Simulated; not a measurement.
Base system: MgS in the rock salt structure (space group Fm-3m, No. 225; a = 5.1551 Å).

Now apply this change: the layers are restacked (one flat square MgS layer a cell, next layer not shifted, so that Mg sits above Mg and S above S) and relaxed. This gives a hypothetical P4/mmm crystal, held there by symmetry, with a = 3.475 Å, c = 4.255 Å and four S around each Mg in the plane.

Levels (PAW): PBE-D3(BJ) (420 eV, spin-orbit coupling left out); r2SCAN (500 eV, no SOC).

The geometry is relaxed with PBE-D3(BJ).

* **PBE-D3(BJ) gap character**: direct at M
* **PBE-D3(BJ) smallest direct gap**: 1.72 eV

Task: Predict the hole mass, gap character, smallest direct gap and electron mass from r2SCAN.

Result: The hole mass amounts to 0.91 mₑ along c, 1.5 mₑ across (at M); the gap character (in this cell's own zone, which can be folded) becomes indirect, M → Γ (PBE-D3(BJ): direct at M); the smallest direct gap goes up by 0.54 eV (1.72 eV → 2.26 eV); the electron mass comes out as 0.29 mₑ along c, 0.31 mₑ across (at Γ).

Single points use the geometry relaxed with PBE-D3(BJ). Masses are band curvatures over ±0.01 Å⁻¹ around the edge. No phonon test of stability was made. The base started in Pnma and relaxed to Fm-3m at this level. Labels are those of the standard path for the cell's own space group.
